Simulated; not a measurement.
Relaxed reversal path of BN (wurtzite, P6_3mc)

Climbing-image nudged elastic band at fixed cell from the polar structure to its inverse, PBEsol functional, plane-wave PAW. P counts from the mean of the two ends. The cell was generated from a structure type, relaxed within its symmetry, and need not be the phase found at ambient conditions.

```json
[
 {"image": "0", "s (Å)": "0.00", "E (meV/atom)": "0.0", "P (μC/cm²)": "213.4"},
 {"image": "1", "s (Å)": "0.13", "E (meV/atom)": "82.4", "P (μC/cm²)": "176.3"},
 {"image": "2", "s (Å)": "0.26", "E (meV/atom)": "250.4", "P (μC/cm²)": "130.6"},
 {"image": "3", "s (Å)": "0.40", "E (meV/atom)": "402.3", "P (μC/cm²)": "72.3"},
 {"image": "4", "s (Å)": "0.53", "E (meV/atom)": "464.1", "P (μC/cm²)": "0.0"},
 {"image": "5", "s (Å)": "0.66", "E (meV/atom)": "402.3", "P (μC/cm²)": "-72.3"},
 {"image": "6", "s (Å)": "0.79", "E (meV/atom)": "250.4", "P (μC/cm²)": "-130.6"},
 {"image": "7", "s (Å)": "0.92", "E (meV/atom)": "82.4", "P (μC/cm²)": "-176.3"},
 {"image": "8", "s (Å)": "1.06", "E (meV/atom)": "0.0", "P (μC/cm²)": "-213.4"}
]
```

The cell is clamped and the switching is periodic in it; domain walls, strain relief and fields are absent. Other reversal paths can lie lower, and the path does not show that the crystal can be switched.

The PAW data sets were generated under PBE and serve the other functionals too.
